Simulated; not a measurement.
**corundum: the defect Mg on the Al site + 1 H**

Calculation: PBE, PAW (plane waves to 420 eV). Details: 120-site cell; 2×2×2 Γ-centred k-points; start: the Al site; H antibonding at the neighbour; energies good to tenths of an eV; flagged in the runs: a host whose relaxation on this sampling wasn't shown to rest.

Neighbours after relaxation, in Å: of the Mg atom: O 1.94, O 1.96, O 2.01, O 2.05, O 2.10, O 2.12, H 2.39; of the H atom: O 1.00, O 1.70, Al 2.03, Al 2.11.

Formation energies E_f are those of the neutral cell. Chemical conditions: Al-rich (Δμ(Al) = 0.00 eV, Δμ(Mg) = -0.40 eV, Δμ(H) = -0.003 eV, bounded by rock-salt MgO, AlH3 (R-3c); only phases computed here count, gases as isolated molecules at 0 K); O-rich (Δμ(Al) = -7.45 eV, Δμ(Mg) = -5.37 eV, Δμ(H) = -1.25 eV, bounded by rock-salt MgO, H2O molecule; only phases computed here count, gases as isolated molecules at 0 K). Reference phases: Al: fcc Al, H: H2 molecule in a box, Mg: hcp Mg.

| charge | moment (μB) | point group | largest move off a lattice site (Å) | E_f, Al-rich (eV) | E_f, O-rich (eV) |
|---|---|---|---|---|---|
| 0 | not spin-polarised | C1 | 0.18 | 2.38 | 1.15 |

Point groups are those of the whole cell at tolerances of 0.03 and 0.1 Å ("near" where only the looser one holds); none is given for unsettled states.

No other site or start that was run ended lower by more than 0.1 eV.

Flagged in the runs: a host whose relaxation on this sampling wasn't shown to rest.
